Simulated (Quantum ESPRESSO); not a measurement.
Worked example: self-consistent single point of the (001) slab of Ta2H (cut from a parent of space group no. 21; 3 atoms in the cell) in Quantum ESPRESSO.

Method of the run: LDA (PZ), GBRV 1.5 ultrasoft (LDA) pseudopotentials (plane waves; Quantum ESPRESSO 7.5).

The change in words: vacuum of 12.5 angstrom (first run: 14 Å); assume_isolated: default → 2D. Reference geometry:
```xyz
3
Lattice="1.7291 2.3833 0.0000 -1.7291 2.3833 0.0000 0.0000 0.0000 16.5306" Properties=species:S:1:pos:R:3 pbc="T T T"
H      0.0000     0.0000     8.2653
Ta     0.8645     1.1917     9.5306
Ta     0.8645    -1.1917     7.0000
```

Reference input (self-consistent single point, DFT, LDA (PZ), plane waves, GBRV 1.5 ultrasoft (LDA) pseudopotentials): ecutwfc = 40 Ry; ecutrho = 320 Ry; occupations = smearing; smearing = fd; degauss = 0.0073499 Ry; mixing_mode = local-TF; potentials = {H: h_lda_v1.4.uspp.F.UPF, Ta: ta_lda_v1.uspp.F.UPF}; K_POINTS = automatic 9 9 1 0 0 0; conv_thr = 1e-10 Ry; mixing_beta = 0.3. This run's input differs from it in these lines:

```diff
@@ -12,3 +12,3 @@
    celldm(2) = 1.378365366574
-   celldm(3) = 4.780130088661
+   celldm(3) = 4.355225536571
    nat = 3
@@ -20,2 +20,3 @@
    degauss = 0.0073499
+   assume_isolated = '2D'
 /
@@ -30,5 +31,5 @@
 ATOMIC_POSITIONS {crystal}
-H     0.0000000000    0.0000000000    0.5000000000
-Ta    0.5000000000    0.0000000000    0.5765430000
-Ta    0.0000000000   -0.5000000000    0.4234570000
+H     0.0000000000    0.0000000000    0.0000000000
+Ta    0.5000000000    0.0000000000    0.0840110000
+Ta    1.0000000000    0.5000000000   -0.0840110000
 K_POINTS {automatic}
```

Log, with long lists cut:

```
     Self-consistent Calculation

     iteration #  1     ecut=    40.00 Ry     beta= 0.30

     negative rho (up, down):  1.893E-01 0.000E+00

     total energy              =    -284.82338546 Ry
     estimated scf accuracy    <       0.39234082 Ry

     iteration #  2     ecut=    40.00 Ry     beta= 0.30

     negative rho (up, down):  1.943E-01 0.000E+00

     total energy              =    -284.68896027 Ry
     estimated scf accuracy    <       0.30556686 Ry

     iteration #  3     ecut=    40.00 Ry     beta= 0.30

     negative rho (up, down):  1.931E-01 0.000E+00

     total energy              =    -284.74416257 Ry
     estimated scf accuracy    <       0.07743566 Ry

   [... 14 blocks of this kind left out ...]

     iteration # 18     ecut=    40.00 Ry     beta= 0.30

     negative rho (up, down):  1.954E-01 0.000E+00

     total energy              =    -284.75683154 Ry
     estimated scf accuracy    <          1.4E-09 Ry

     iteration # 19     ecut=    40.00 Ry     beta= 0.30

     negative rho (up, down):  1.954E-01 0.000E+00
     End of self-consistent calculation

     the Fermi energy is    -4.7748 ev

!    total energy              =    -284.75683154 Ry
     estimated scf accuracy    <          8.8E-12 Ry
     smearing contrib. (-TS)   =      -0.00684874 Ry
     internal energy E=F+TS    =    -284.74998279 Ry

     convergence has been achieved in  19 iterations

     negative rho (up, down):  1.954E-01 0.000E+00

     Forces acting on atoms (cartesian axes, Ry/au):

     atom    1 type  1   force =     0.00000000    0.00000000    0.00000000
     atom    2 type  2   force =     0.00000000    0.00000000   -0.05465014
     atom    3 type  2   force =     0.00000000    0.00000000    0.05465014

     Total force =     0.077287     Total SCF correction =     0.000005

     negative rho (up, down):  1.954E-01 0.000E+00
          total   stress  (Ry/bohr**3)                   (kbar)     P=      -83.07
  -0.00069446   0.00000000   0.00000000         -102.16        0.00        0.00
   0.00000000  -0.00067725   0.00000000            0.00      -99.63        0.00
   0.00000000   0.00000000  -0.00032233            0.00        0.00      -47.42

   JOB DONE.
```

The run converged in 19 iterations. Against the reference run the free energy goes up by 7.2 meV/atom and the largest force goes from 1.360 to 1.405 eV/Å. These shifts can't be put down to the 2D truncation alone: the slab also moved from the middle of the cell to its origin, and both cells have 180 grid points along z, so the grid spacing and the atoms' places on the grid changed too. For a neutral, symmetric slab the truncation itself should matter little, and grid error may account for much of the difference.

The starting cell comes from a database of computed structures (which also holds hypothetical and non-ambient phases and stackings), without a prior relaxation at this level. The slab is cut from that crystal, and its faces are unrelaxed. Its lattice was rescaled by up to half a per cent. Spin polarisation is off. Forces in this geometry exceed 1 eV/Å.

Cost on one core of a shared machine: roughly 60 s.
